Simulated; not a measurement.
# Pressure series in Ga2O3

The parent structure is Ga2O3 (space group C2/m, No. 12).

```yaml
crystal:
  lattice:
    - [6.22799, -1.54164, 0.00000]
    - [6.22799, 1.54164, 0.00000]
    - [-1.39171, 0.00000, 5.71014]
  atoms:
    - { symbol: Ga, position: [0.08990, 0.08990, 0.79472] }
    - { symbol: Ga, position: [0.91010, 0.91010, 0.20528] }
    - { symbol: Ga, position: [0.65849, 0.65849, 0.31418] }
    - { symbol: Ga, position: [0.34151, 0.34151, 0.68582] }
    - { symbol: O, position: [0.16348, 0.16348, 0.10915] }
    - { symbol: O, position: [0.83652, 0.83652, 0.89085] }
    - { symbol: O, position: [0.17370, 0.17370, 0.56434] }
    - { symbol: O, position: [0.82630, 0.82630, 0.43566] }
    - { symbol: O, position: [0.49601, 0.49601, 0.25670] }
    - { symbol: O, position: [0.50399, 0.50399, 0.74330] }
```

Cell and atoms are relaxed at each pressure. Between 15 and 22.5 GPa the structure changes abruptly while keeping the space group C2/m: the conventional a axis shrinks from 11.96 to 10.84 Å and c lengthens from 5.77 to 6.08 Å. The rows at 22.5 and 30 GPa belong to this strongly rearranged structure, not to a slightly compressed parent.

All numbers come from Kohn–Sham DFT with the PBE functional, run with PAW and 420 eV plane waves, scalar-relativistic without spin-orbit coupling, earlier PAW set.

| change | band gap | gap character | smallest direct gap |
|---|---|---|---|
| base | 2.01 eV | indirect, k = (0.455, -0.455, -1/2) in the run's primitive reciprocal basis → Γ | 2.04 eV |
| pressure −2 GPa | 1.91 eV | indirect, k = (0.455, -0.455, -1/2) in the run's primitive reciprocal basis → Γ | 1.93 eV |
| pressure −1 GPa | 1.96 eV | indirect, k = (0.455, -0.455, -1/2) in the run's primitive reciprocal basis → Γ | 1.99 eV |
| pressure 0.9 GPa | 2.06 eV | indirect, k = (0.455, -0.455, -1/2) in the run's primitive reciprocal basis → Γ | 2.08 eV |
| pressure 2.1 GPa | 2.11 eV | indirect, k = (0.455, -0.455, -1/2) in the run's primitive reciprocal basis → Γ | 2.14 eV |
| pressure 4.5 GPa | 2.22 eV | indirect, k = (0.455, -0.455, -1/2) in the run's primitive reciprocal basis → Γ | 2.25 eV |
| pressure 9 GPa | 2.41 eV | – | 2.44 eV |
| pressure 15 GPa | 2.65 eV | – | 2.67 eV |
| pressure 22.5 GPa | 2.86 eV | indirect, M₂ → Γ | 2.87 eV |
| pressure 30 GPa | ___ | indirect, M₂ → Γ | ___ |

Complete the table.


- pressure 30 GPa, band gap: 3.04 eV
- pressure 30 GPa, smallest direct gap: 3.06 eV

Load acts through the strain it causes; cell and atoms are relaxed under it. Stability against distortions was not tested. No other phases were tried under pressure.
